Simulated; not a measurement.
**C₃N₄ (R3m): band-edge transport data**

Input:

```
CELL_PARAMETERS angstrom
      2.37613     1.37186     3.11969
     -2.37613     1.37186     3.11969
      0.00000    -2.74372     3.11969
ATOMIC_POSITIONS crystal
  C  0.49058 0.49058 0.01835
  C  0.01835 0.49058 0.49058
  C  0.49058 0.01835 0.49058
  N  0.66065 0.16965 0.16965
  N  0.16965 0.66065 0.16965
  N  0.16965 0.16965 0.66065
  N  0.66556 0.66556 0.66556
```

These are r2SCAN, rigid bands (plane waves, PAW, scalar-relativistic) values and carry that method's errors. Condition of this run: functional r2SCAN on the same cell. Cell: cell and atoms relaxed with PBEsol+d3bj.

```json
{
  "band_gap": "1.58 eV",
  "electron conductivity mass (300 K, dilute)": "0.65 (x), 0.65 (y), 1.60 (z) mₑ",
  "effective density of states N_c (300 K)": "4.7e19 cm⁻³",
  "density_of_states_mass_electrons": "1.52 mₑ",
  "Seebeck coefficient, n-type 1e19 cm⁻³, 300 K": "-350 μV/K",
  "best n-type power factor at 300 K for τ = 10 fs (best axis; densities from 1e16 to 1e21 cm⁻³ tried, whether or not they can be reached)": "12.0 μW/(cm·K²) at 3e20 cm⁻³"
}
```

Rigid bands; masses and Seebeck coefficients take one relaxation time τ for all states and one kind of carrier; polarons and phonon drag are left out. Spin-orbit coupling is left out. Geometry: cell and atoms relaxed with PBEsol+D3(BJ).

Computed structure with no diffraction record at hand here (it may be known, metastable or hypothetical): C3N4 (R3m). PBEsol with a dispersion correction tends to overbind, so the cell can be several per cent short, in bad cases over ten, which usually narrows a gap: C3N4 (R3m).
